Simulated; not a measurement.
**Sr, response to strain**

Base system: Sr in the fcc (Cu type) structure (space group Fm-3m, No. 225; a = 5.923 Å). Axes: x, y, z lie along the cube axes.

Strains are applied to the cell and any free atomic positions relax; under biaxial strain the out-of-plane vector relaxes too.

Computed with PBEsol/PAW, no spin-orbit coupling.

Notes on the quantities. pressure: mean of the normal stresses, compression positive; energy relative to the base: free energy F.

| change | pressure | energy relative to the base | shortest interatomic distance |
|---|---|---|---|
| base | 0.0 GPa | 0 meV/atom | 4.188 Å |
| biaxial strain −2.50 %, plane normal [111], relaxed out of plane | 0.6 GPa | +6.9 meV/atom | 4.083 Å |
| biaxial strain −2.08 %, plane normal [111], relaxed out of plane | 0.5 GPa | +4.7 meV/atom | 4.101 Å |
| biaxial strain −1.67 %, plane normal [111], relaxed out of plane | 0.4 GPa | +3.0 meV/atom | 4.118 Å |
| biaxial strain −1.25 %, plane normal [111], relaxed out of plane | 0.3 GPa | ? | 4.136 Å |
| biaxial strain +0.42 %, plane normal [111], relaxed out of plane | -0.1 GPa | +0.2 meV/atom | ? |
| biaxial strain +0.83 %, plane normal [111], relaxed out of plane | -0.2 GPa | +0.7 meV/atom | 4.193 Å |
| biaxial strain +1.25 %, plane normal [111], relaxed out of plane | -0.2 GPa | +1.5 meV/atom | 4.196 Å |
| biaxial strain +1.67 %, plane normal [111], relaxed out of plane | -0.3 GPa | +2.7 meV/atom | 4.198 Å |
| biaxial strain +2.50 %, plane normal [111], relaxed out of plane | -0.5 GPa | +6.0 meV/atom | 4.204 Å |

Question: Fill in the withheld entries from the trend.

Answer: 
- biaxial strain −1.25 %, plane normal [111], relaxed out of plane, energy relative to the base: +1.7 meV/atom
- biaxial strain +0.42 %, plane normal [111], relaxed out of plane, shortest interatomic distance: 4.190 Å

No phonon test of stability was made.
